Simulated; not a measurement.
We consider wurtzite ZnTe (metastable phase), described by PBE-D3(BJ) (PAW).

Numerical settings: plane-wave cutoff 520 eV, 12×12×6 k mesh (along the axes of the cell as run), Fermi–Dirac smearing 0.01 eV, scalar-relativistic PAW data made under PBE.

Energies at three volumes about the minimum:

| V (Å³/atom) | E − E_lowest (meV/atom) |
|---|---|
| 27.610 | 1.78 |
| 28.174 | 0.00 |
| 28.737 | 1.65 |

Problem. Fit a parabola by hand: where is the minimum, and what is the bulk modulus?

Solution. Slopes: (0.00 − 1.78)/(28.174 − 27.610) = -3.156 and (1.65 − 0.00)/(28.737 − 28.174) = 2.931 meV/Å³. Curvature E″ = 2 × (2.931 − (-3.156))/(28.737 − 27.610) = 10.802 meV/Å⁶. From the middle of the first interval, the slope vanishes at V0 = 27.8920 − (-3.156)/10.802 = 28.184 Å³/atom. B = V0 E″ = 28.184 × 10.802 meV/Å³ × 0.1602 GPa per meV/Å³ = 48.8 GPa. The full Birch–Murnaghan fit to all volumes gives V0 = 28.174 Å³/atom and B0 = 48.8 GPa.

Shape and atoms are relaxed at each volume.

Note: the bulk modulus comes from volumes at which shape and atoms were relaxed.
